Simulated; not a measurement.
# GaS (1×1) on ZrS2 (1×1), started at antiparallel, shifted by (1/3,2/3) (ZrS2 octahedral (1T); facing atoms over hollows or bridges; layers strained to one cell)

Levels used, each named beside its values: PBE+D3(BJ) (plane waves to 420 eV, PAW); PBE+D3(BJ) with spin-orbit coupling (plane waves to 420 eV, PAW); HSE06 (plane waves to 420 eV, PAW). Geometries and values that name no level are of the first. Values not marked SOC have no spin–orbit coupling; PBE gaps are too small against experiment. Its k-point mesh 9×9×1, Fermi–Dirac width 0.01 eV. HSE06 ran on meshes of its own (9×9×1); its edges and gaps are taken over the mesh and over extra points off it, mostly where PBE has its edges. A dipole correction is on.

The gap between facing atomic planes is 2.90 Å, the step of the vacuum level across the stack (top less bottom) is -0.05 eV and the in-plane strain of GaS against the same sheet relaxed alone comes out as +1.6 %. The interaction energy of the frozen layers is -21.1 meV/Å². The interaction energy without the D3 term at this geometry is +4.3 meV/Å², the PBE gap over the mesh and listed points off it is 0.74 eV, indirect (lowest direct gap 1.37 eV) and the valence and conduction edges under the vacuum level of the lower face comes out as 6.07 and 5.33 eV. The HSE06 gap at the same geometry comes out as 1.44 eV and the PBE+SOC gap at the same geometry comes out as 0.74 eV. The valence and conduction offsets, upper less lower, from the shift of the potential inside the sheets is +0.16 and +1.28 eV and the pair of offsets from the separate layers' vacuum levels is +0.23 and +1.34 eV. The alignment comes out as type II (staggered).

```yaml
crystal:
  lattice:
    - [3.64892, 0.00000, 0.00000]
    - [-1.82446, 3.16006, 0.00000]
    - [0.00000, 0.00000, 28.64000]
  atoms:
    - { symbol: S, position: [0.66667, 0.33333, 0.31843] }
    - { symbol: Zr, position: [0.00000, 0.00000, 0.36934] }
    - { symbol: S, position: [0.33333, 0.66667, 0.42019] }
    - { symbol: S, position: [0.66667, 0.33333, 0.52159] }
    - { symbol: Ga, position: [0.00000, 0.00000, 0.55857] }
    - { symbol: Ga, position: [0.00000, 0.00000, 0.64416] }
    - { symbol: S, position: [0.66667, 0.33333, 0.68134] }
```
